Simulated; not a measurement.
A 96-atom cell of Hf on the O site in monoclinic HfO2, charge 0, off equilibrium (a step of a relaxation). Level of theory: PBE, PAW (plane waves to 420 eV). 2×2×2 shifted k-points, no spin polarisation. The relaxation began from the geometry relaxed at the charge before, with small random moves.

```
96
Lattice="10.323 0.000 0.003 0.000 10.424 0.000 -1.800 0.000 10.552" Properties=species:S:1:pos:R:3 pbc="T T T"
Hf     1.422     0.242     0.840
Hf     0.840     2.604     3.791
Hf     3.483     2.841     1.534
Hf     3.075     5.020     4.211
Hf     0.142    -0.110     3.102
O      0.054     1.679     1.891
O      1.487     3.981     5.244
O      1.886     3.922     2.512
O      2.271     1.198     2.750
O      2.944     1.438     0.014
O      4.199     3.498     3.457
O      4.669     4.325     0.828
Hf     0.323     0.230     6.321
Hf    -0.074     2.444     8.958
Hf     2.579     2.854     6.825
Hf     2.138     5.011     9.477
O     -1.300     0.924     9.661
O     -0.805     1.812     7.028
O      0.533     3.907    10.432
O      0.995     3.966     7.800
O      1.483     1.270     7.996
O      1.883     1.449     5.404
O      3.325     3.506     8.748
O      3.808     4.333     6.116
Hf     1.243     5.425     1.085
Hf     0.792     7.473     3.721
Hf     3.506     8.040     1.526
Hf     3.085    10.186     4.137
O     -0.387     6.010     4.472
O      0.029     6.911     1.842
O      1.206     9.322     4.881
O      1.887     9.046     2.406
O      2.402     6.412     2.748
O      2.825     6.575     0.115
O      4.212     8.697     3.442
O      4.668     9.553     0.801
Hf     0.317     5.459     6.405
Hf    -0.118     7.601     9.004
Hf     2.631     8.004     6.887
Hf     2.194    10.225     9.386
O     -1.302     6.092     9.752
O     -0.862     6.991     7.100
O      0.604     9.103    10.322
O      1.029     9.148     7.702
O      1.481     6.470     8.044
O      1.913     6.663     5.410
O      3.369     8.694     8.747
O      3.657     9.560     6.093
Hf     6.389     0.228     1.146
Hf     5.925     2.405     3.773
Hf     8.634     2.843     1.575
Hf     8.158     4.995     4.224
O      4.726     0.910     4.523
O      5.162     1.709     1.864
O      6.590     3.869     5.195
O      7.034     3.954     2.560
O      7.420     1.297     2.827
O      8.003     1.346     0.179
O      9.342     3.455     3.574
O      9.842     4.303     0.850
Hf     5.448     0.227     6.452
Hf     5.054     2.414     9.055
Hf     7.749     2.874     6.840
Hf     7.296     4.984     9.498
O      3.897     0.873     9.762
O      4.282     1.724     7.147
O      5.702     3.877    10.474
O      6.154     3.959     7.840
O      6.629     1.275     8.079
O      7.028     1.311     5.457
O      8.493     3.493     8.733
O      8.924     4.370     6.118
Hf     6.401     5.428     1.134
Hf     5.950     7.598     3.771
Hf     8.615     8.036     1.599
Hf     8.006    10.224     4.264
O      4.755     6.120     4.532
O      5.194     6.916     1.871
O      6.460     9.029     5.271
O      6.977     9.152     2.578
O      7.526     6.467     2.783
O      8.000     6.551     0.164
O      9.288     8.562     3.595
O      9.865     9.575     0.943
Hf     5.527     5.435     6.419
Hf     5.091     7.595     9.087
Hf     7.708     8.067     6.863
Hf     7.272    10.232     9.500
O      3.861     6.113     9.792
O      4.325     6.921     7.171
O      5.734     9.088    10.508
O      6.125     9.180     7.883
O      6.659     6.487     8.085
O      7.108     6.545     5.434
O      8.466     8.713     8.791
O      8.842     9.605     6.180
```

### Question
Which atoms (counted from 1) feel the largest forces, and how much energy is released by the end of this relaxation?

### Answer

| atom | Fx | Fy | Fz | size (eV/Å) |
|---|---|---|---|---|
| Hf51 | 0.21 | -1.12 | 0.72 | 1.35 |
| O6 | -0.69 | 0.86 | -0.38 | 1.16 |
| Hf5 | 0.71 | -0.62 | 0.58 | 1.11 |
| Hf63 | -0.04 | -0.96 | -0.19 | 0.98 |
| Hf28 | -0.75 | 0.56 | 0.19 | 0.95 |
Relaxation lowers the energy by 0.53 eV.
